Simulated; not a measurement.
RbCdF3 (Pm-3m, No. 221, 5 atoms in the cell; start mp-6951) was calculated with r²SCAN0 (plane waves, PAW).

Numerical settings: plane-wave cutoff 520 eV, 6×6×6 k mesh, Fermi–Dirac smearing 0.01 eV, scalar-relativistic PAW data made under PBE.

Cell (relaxed with PBEsol):

```yaml
crystal:
  lattice:
    - [4.41106, 0.00000, 0.00000]
    - [0.00000, 4.41106, 0.00000]
    - [0.00000, 0.00000, 4.41106]
  atoms:
    - { symbol: Rb, position: [0.00000, 0.00000, 0.00000] }
    - { symbol: Cd, position: [0.50000, 0.50000, 0.50000] }
    - { symbol: F, position: [0.00000, 0.50000, 0.50000] }
    - { symbol: F, position: [0.50000, 0.00000, 0.50000] }
    - { symbol: F, position: [0.50000, 0.50000, 0.00000] }
```

**Question.** What does this level give for the band gap and smallest direct gap on the k points sampled?

**Answer.** 
* **band gap**: 6.47 eV (on the SCF k mesh)
* **smallest direct gap on the k points sampled**: 8.32 eV

Note: cell and atoms aren't relaxed at this level (pressure -0.7 GPa).

Spin–orbit coupling is not included.

A start named mp-… is a Materials Project structure, which need not be a measured phase.
